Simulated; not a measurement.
## tetragonal HfO2 (1 1 0) on alpha cristobalite (0 0 1), 1 Ti on Hf sites at each interface, 2 anions of the cut taken off so that formal charges cancel (film strained to the substrate, faces as cut)

A periodic stack without vacuum, tetragonal HfO2 (1 1 0) on alpha cristobalite (0 0 1), 1 Ti on Hf sites at each interface, 2 anions of the cut taken off so that formal charges cancel (film strained to the substrate, faces as cut): substrate slab Si8O14, film Ti2Hf6O18, surface cells [[0, 1], [-1, 0]] and [[0, -1], [1, 0]], film strained by -3.4 and -0.3 %, faces Si/Si and O/O as cut (like faces can put a slab off its formula).

The start was prepared with a machine-learned potential, and the result is one local minimum, with the in-plane cell held and forces under 0.04 eV/Å; the film can end far from its bulk form.

Method: PBE (plane waves to 420 eV, PAW). Scalar-relativistic, without spin–orbit coupling; the runs are not spin-polarised; PBE gaps are too small against experiment. Its k-point mesh 5×5×1, Fermi–Dirac width 0.05 eV.

The interface area is 25.8 Å², the period is 24.88 Å and the gaps between the outermost planes at the two interfaces is 0.60 and 0.68 Å. The O–Si contacts across the interfaces within 1.22 times the sum of covalent radii comes out as 4, mean 1.64 Å, the Si–Ti contacts across the interfaces within 1.22 times the sum of covalent radii is 2, mean 3.09 Å and the Hf–Si contacts across the interfaces within 1.22 times the sum of covalent radii is 2, mean 3.41 Å.

```xyz
48
Lattice="5.0748 -0.0077 0.2998 -0.0045 5.0791 0.2374 4.0646 -1.3173 25.1305" Properties=species:S:1:pos:R:3 pbc="T T T"
Si     1.4779     1.4233     4.2284
Si     4.7402     4.5575     1.0157
Si     4.1177     1.9298     2.6203
Si     1.8035     3.8785     6.1482
O      1.6159     2.3869     5.5282
O      2.5716     1.8590     3.1085
O      4.5217     3.4435     2.1839
O      5.0731     1.5005     3.8587
O      1.6587    -0.1181     4.7069
O      4.2410     0.9278     1.3312
Si     6.1715     1.1311    11.6516
Si     4.2336     4.2303     8.0915
Si     3.7300     1.6079     9.7278
Si     1.4144     3.6067    13.2799
O      1.5398     2.1723    12.5243
O      2.2261     1.1916    10.1816
O      3.7866     3.1538     9.2235
O      4.7315     1.4913    11.0007
O      5.7827     4.0420     7.6350
O      0.9464    -0.3596    11.9667
O      3.2908     4.0597     6.7777
O      4.1369     0.6467     8.4821
Ti     5.7081     1.7225    16.0996
Hf     3.7270     4.3479    15.6826
O      7.8929    -1.0764    14.0439
O      5.4454     3.3671    14.8487
O      4.7877     0.8998    14.8375
Hf     3.1376     1.7511    18.0860
Hf     6.0838    -0.8383    18.0525
O      4.6392     2.9728    17.1671
O      4.5163     0.4005    17.2718
O      7.2113     3.0496    16.9911
O      7.1765     0.5394    16.5902
Hf     6.2611     1.9409    20.8585
Hf     3.7074    -0.7832    20.8535
O      7.6088     3.4788    19.5582
O      6.3117     1.0601    18.9451
O      5.0678     3.3608    19.8686
O      3.2659     1.0340    20.0654
Ti     8.9494     1.5810    23.7130
Hf     6.1896    -0.9630    23.4216
O      4.8809     2.8916    22.4359
O      5.4707     0.2347    21.6285
O      7.3921     2.9832    22.2024
O      7.9170     0.1964    23.0194
O      7.8923     2.7758    24.8207
O      5.2386     3.3053    25.2564
O      5.1862     0.7154    24.1620
```
